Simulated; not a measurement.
Consider Al in the fcc (Cu type) structure (space group Fm-3m, No. 225; a = 4.0405 Å).

Structures relaxed with Kohn–Sham DFT with the PBE functional, run with PAW and 420 eV plane waves, no spin-orbit coupling.

Base:

Simulated powder pattern, Mo Kα, λ = 0.71073 Å (kinematic, ideal powder, no thermal factors, no anomalous dispersion; the 10 strongest lines at most, above 2 %, up to 2θ = 40°):

| 2θ (°) | I/Imax (%) | hkl |
|---|---|---|
| 17.52 | 100 | (111) |
| 20.26 | 50 | (200) |
| 28.81 | 35 | (220) |
| 33.92 | 41 | (311) |
| 35.48 | 12 | (222) |

Now apply this change: Cu replaces 75.0 % of the Al, ordered in a cell of 4 atoms (starting symmetry Pmmm) and fully relaxed.

Starting cell:

```xyz
4
Lattice="0.0000 -1.8705 -1.8705 -3.7410 0.0000 0.0000 0.0000 3.7410 -3.7410" Properties=species:S:1:pos:R:3 pbc="T T T"
Al     0.0000     0.0000     0.0000
Cu    -1.8705     1.8705    -3.7410
Cu     0.0000     1.8705    -1.8705
Cu    -1.8705     0.0000    -1.8705
```

Problem. Predict the new powder pattern.

Solution. 
Simulated powder pattern, Mo Kα, λ = 0.71073 Å (kinematic, ideal powder, no thermal factors, no anomalous dispersion; the 10 strongest lines at most, above 2 %, up to 2θ = 40°):

```json
[
 {"2θ (°)": "7.67", "d (Å)": "5.312", "I/Imax (%)": "16", "hkl": "(001)"},
 {"2θ (°)": "19.04", "d (Å)": "2.148", "I/Imax (%)": "100", "hkl": "(110)"},
 {"2θ (°)": "19.40", "d (Å)": "2.109", "I/Imax (%)": "95", "hkl": "(012)"},
 {"2θ (°)": "21.50", "d (Å)": "1.905", "I/Imax (%)": "70", "hkl": "(102)"},
 {"2θ (°)": "23.63", "d (Å)": "1.736", "I/Imax (%)": "27", "hkl": "(020)"},
 {"2θ (°)": "30.13", "d (Å)": "1.367", "I/Imax (%)": "12", "hkl": "(200)"},
 {"2θ (°)": "31.04", "d (Å)": "1.328", "I/Imax (%)": "11", "hkl": "(004)"},
 {"2θ (°)": "32.16", "d (Å)": "1.283", "I/Imax (%)": "38", "hkl": "(122)"},
 {"2θ (°)": "36.08", "d (Å)": "1.147", "I/Imax (%)": "25", "hkl": "(212)"},
 {"2θ (°)": "36.67", "d (Å)": "1.130", "I/Imax (%)": "23", "hkl": "(114)"}
]
```

The indices refer to each structure's own conventional cell; one index is shown for lines that coincide. The space group is now Pmmm (No. 47).

Each cell is one ordered arrangement of few atoms, which overstates ordering effects compared with a random alloy. No phonon test of stability was made. All final runs are without spin polarisation.
